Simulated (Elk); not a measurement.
# The density cutoff (gmaxvr) converged on Rb (Im-3m, 1 atom in the cell)

```xyz
1
Lattice="-2.8335 2.8335 2.8335 2.8335 -2.8335 2.8335 2.8335 2.8335 -2.8335" Properties=species:S:1:pos:R:3 pbc="T T T"
Rb     0.0000     0.0000     0.0000
```

Base method: LDA (PW92), all-electron FP-LAPW, Elk's shipped species files, LAPW+lo basis (Elk).

Base settings: xctype = 3; rgkmax = 8; stype = 3; swidth = 0.00367493 Ha; ngridk = 3 3 3; gmaxvr = 16 1/bohr; nxoapwlo = 1.

**The density cutoff**

The second cell is the first with its lattice scaled by 0.98.

The mesh stays at the base's, so the ladder's end is converged at best in this setting alone.

Only quantities that move along the ladder and can be compared are tabulated.

```tsv
gmaxvr	free energy less the last step's (meV/atom)	energy of the compressed cell less the first (meV/atom)
6.2 1/bohr	-4.62	-19.16
6.9 1/bohr	0.11	-19.15
7.5 1/bohr	0.79	-16.70
8.7 1/bohr	0.03	-16.51
9.7 1/bohr	0.10	-16.53
10.7 1/bohr	-0.04	-16.53
12.3 1/bohr	0.09	-16.71
16 1/bohr	0.00	-16.62
```

Coarsest gmaxvr that holds the energy of the compressed cell less the first within 2 meV/atom of the last step, with all finer ones: 7.5 1/bohr; the step before is off by 2.5 meV/atom.

Coarsest gmaxvr that holds the free energy within 2 meV/atom of the last step, with all finer ones: 6.9 1/bohr; the step before is off by 4.6 meV/atom.

Two neighbours can agree and both be off: 6.2 1/bohr and 6.9 1/bohr differ by 0.01 meV/atom in the energy of the compressed cell less the first, yet lie about 2.5 meV/atom from the last step.

**The same cutoff, gmaxvr, on a second ladder up to 24 1/bohr**

The mesh stays at the base's, so the ladder's end is converged at best in this setting alone.

Only quantities that move along the ladder and can be compared are tabulated.

```tsv
gmaxvr	free energy less the last step's (meV/atom)
8 1/bohr	0.89
10 1/bohr	0.32
12 1/bohr	0.25
14 1/bohr	0.20
16 1/bohr	0.27
20 1/bohr	0.05
24 1/bohr	0.00
```

Coarsest gmaxvr that holds the free energy within 0.5 meV/atom of the last step, with all finer ones: 10 1/bohr; the step before is off by 0.89 meV/atom.

On the base run: the starting cell has typed, rounded lattice constants, without a prior relaxation at this level. Its lattice was rescaled by up to half a per cent. Values depend on the basis (sphere radii, cutoffs, local orbitals), which need not be converged. Without a gap this mesh is coarse (it stands for a supercell whose shortest vector is 15 Å).

Left out of this page: 2 runs of the series outside the window shown, repeating another row's setting, or not comparable.
